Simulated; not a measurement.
```yaml
crystal:
  lattice:
    - [2.14454, -10.78969, -6.86743]
    - [-1.98355, 11.06405, -7.23811]
    - [11.16061, 3.68238, 6.85562]
  atoms:
    - { symbol: Si, position: [0.66526, 0.48108, 0.08389] }
    - { symbol: Sn, position: [0.34843, 0.57026, 0.12864] }
    - { symbol: Si, position: [0.83628, 0.14164, 0.02191] }
    - { symbol: Sn, position: [0.54595, 0.06538, 0.55561] }
    - { symbol: Sn, position: [0.53010, 0.63721, 0.38182] }
    - { symbol: Sn, position: [0.14843, 0.24051, 0.41120] }
    - { symbol: Sn, position: [0.28677, 0.79860, 0.23860] }
    - { symbol: Sn, position: [0.85200, 0.31624, 0.27154] }
    - { symbol: Sn, position: [0.17593, 0.09366, 0.21185] }
    - { symbol: Sn, position: [0.48994, 0.10195, 0.77665] }
    - { symbol: Sn, position: [0.30647, 0.19606, 0.70417] }
    - { symbol: Sn, position: [0.60634, 0.88659, 0.67161] }
    - { symbol: Sn, position: [0.12950, 0.31510, 0.69327] }
    - { symbol: Sn, position: [0.85611, 0.69669, 0.44780] }
    - { symbol: Si, position: [0.16360, 0.74435, 0.00823] }
    - { symbol: Sn, position: [0.95184, 0.76875, 0.80268] }
    - { symbol: Sn, position: [0.41666, 0.07473, 0.31897] }
    - { symbol: Sn, position: [0.06050, 0.29986, 0.20843] }
    - { symbol: Sn, position: [0.64380, 0.65339, 0.20159] }
    - { symbol: Sn, position: [0.04394, 0.58093, 0.77716] }
    - { symbol: Sn, position: [0.37111, 0.19492, 0.50756] }
    - { symbol: Sn, position: [0.78563, 0.81640, 0.61536] }
    - { symbol: Sn, position: [0.00896, 0.46099, 0.52529] }
    - { symbol: Sn, position: [0.57477, 0.89172, 0.40404] }
    - { symbol: Sn, position: [0.89669, 0.56474, 0.27096] }
    - { symbol: Sn, position: [0.36436, 0.73376, 0.00162] }
    - { symbol: Sn, position: [0.20646, 0.96348, 0.02181] }
    - { symbol: Sn, position: [0.40152, 0.58788, 0.82817] }
    - { symbol: Sn, position: [0.94457, 0.99779, 0.95963] }
    - { symbol: Sn, position: [0.83554, 0.14630, 0.82351] }
    - { symbol: Sn, position: [0.72850, 0.29421, 0.01638] }
    - { symbol: Sn, position: [0.57175, 0.46657, 0.85761] }
    - { symbol: Sn, position: [0.64944, 0.29997, 0.35803] }
    - { symbol: Sn, position: [0.24815, 0.29890, 0.11864] }
    - { symbol: Sn, position: [0.79748, 0.88601, 0.18715] }
    - { symbol: Sn, position: [0.11935, 0.73390, 0.62887] }
    - { symbol: Si, position: [0.59140, 0.41000, 0.65315] }
    - { symbol: Sn, position: [0.06248, 0.95575, 0.49529] }
    - { symbol: Sn, position: [0.26582, 0.48979, 0.57264] }
    - { symbol: Sn, position: [0.88725, 0.05566, 0.57884] }
    - { symbol: Sn, position: [0.09065, 0.81353, 0.30879] }
    - { symbol: Si, position: [0.54997, 0.96675, 0.09305] }
    - { symbol: Sn, position: [0.36529, 0.40035, 0.95238] }
    - { symbol: Sn, position: [0.65548, 0.77939, 0.85848] }
    - { symbol: Sn, position: [0.09314, 0.14555, 0.84843] }
    - { symbol: Sn, position: [0.74118, 0.32459, 0.76266] }
    - { symbol: Sn, position: [0.10381, 0.54077, 0.22734] }
    - { symbol: Sn, position: [0.84186, 0.68428, 0.95193] }
    - { symbol: Sn, position: [0.50707, 0.31392, 0.13672] }
    - { symbol: Sn, position: [0.07639, 0.39344, 0.89122] }
    - { symbol: Si, position: [0.69281, 0.96071, 0.02586] }
    - { symbol: Sn, position: [0.30020, 0.86681, 0.54249] }
    - { symbol: Sn, position: [0.45982, 0.38416, 0.38328] }
    - { symbol: Si, position: [0.93139, 0.06216, 0.39380] }
    - { symbol: Sn, position: [0.34241, 0.66783, 0.46162] }
    - { symbol: Sn, position: [0.71506, 0.08715, 0.32527] }
    - { symbol: Si, position: [0.97484, 0.87235, 0.14550] }
    - { symbol: Sn, position: [0.44846, 0.08258, 0.99316] }
    - { symbol: Sn, position: [0.18172, 0.97735, 0.77470] }
    - { symbol: Sn, position: [0.43559, 0.85676, 0.81117] }
    - { symbol: Sn, position: [0.83500, 0.26666, 0.58826] }
    - { symbol: Sn, position: [0.76959, 0.51521, 0.57337] }
    - { symbol: Sn, position: [0.96604, 0.53615, 0.99252] }
    - { symbol: Sn, position: [0.55312, 0.58985, 0.61783] }
```

Calculation: PBE (plane waves to 420 eV, PAW). No spin–orbit coupling. Its k-point mesh 3×3×2, Fermi–Dirac width 0.01 eV.

Give the composition and order of this alloy cell, and its volume, bond lengths and gap.

A 64-atom cell of (Si,Sn) started in the hexagonal diamond (lonsdaleite) structure, site fractions Si 0.125, Sn 0.875, short-range order 0.00 among the nearest mixed sites of the first mixed sublattice (0 is random, a negative value favours unlike neighbours), space group P1 at the end.
- volume per atom: 28.79 Å³
- Sn–Sn bonds (within 1.22 times the sum of covalent radii): 3.170 Å on average, from 2.969 to 3.379 (143)
- Si–Sn bonds (within 1.22 times the sum of covalent radii): 2.761 Å on average, from 2.626 to 3.043 (33)
- Si–Si bonds (within 1.22 times the sum of covalent radii): 2.364 Å on average, from 2.363 to 2.365 (2)
- check of the structure type: not passed: over a tenth of the atoms count other neighbours than the ideal type within 1.2 times their shortest bond (scaled by covalent radii), so no mixing enthalpy is given
- PBE gap over the mesh and listed points off it: closed or nearly so
